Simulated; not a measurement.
```xyz
13
Lattice="16.0000 0.0000 0.0000 0.0000 16.0000 0.0000 0.0000 0.0000 3.4809" Properties=species:S:1:pos:R:3 pbc="T T T"
Be     5.7963     8.3802     0.0000
Be     5.9235     9.5265     1.7404
Be     6.9437     6.3929     0.0000
Be     6.7052     7.5801     1.7404
Be     6.8526    10.2099     0.0000
Be     8.0000     5.9299     1.7404
Be     8.0000     8.3276     0.0000
Be     8.0000     9.8228     1.7404
Be     9.0563     6.3929     0.0000
Be     9.2948     7.5801     1.7404
Be     9.1474    10.2099     0.0000
Be    10.2037     8.3802     0.0000
Be    10.0765     9.5265     1.7404
```

Method: PBE (plane waves to 420 eV, PAW). Mesh 1×1×18. No spin polarisation. It repeats along c; a and b span vacuum. An idealised model, cut from the bulk lattice. Symmetry and one short period hold its shape; lower forms weren't sought.

Problem. Tabulate the two highest filled and two lowest empty levels along the axis, from the valence top.

Solution. 
```
k (2π/c)  v2 (eV)  v1 (eV)  c1 (eV)  c2 (eV)
--------  -------  -------  -------  -------
0.000        0.00     0.00     1.33     1.33
0.042       -0.13    -0.13     1.31     1.31
0.083       -0.46    -0.46     1.22     1.22
0.125       -0.87    -0.87     1.06     1.06
0.167       -1.20    -1.20     0.83     0.83
0.208       -1.21    -1.21     0.58     0.58
0.250       -1.16    -1.16     0.35     0.35
0.292       -1.17    -1.08     0.21     0.21
0.333       -1.29    -1.00     0.23     0.23
0.375       -1.30    -0.93     0.38     0.38
0.417       -1.33    -0.87     0.49     0.60
0.458       -1.43    -0.83     0.35     0.83
0.500       -1.53    -0.82     0.30     0.95
```
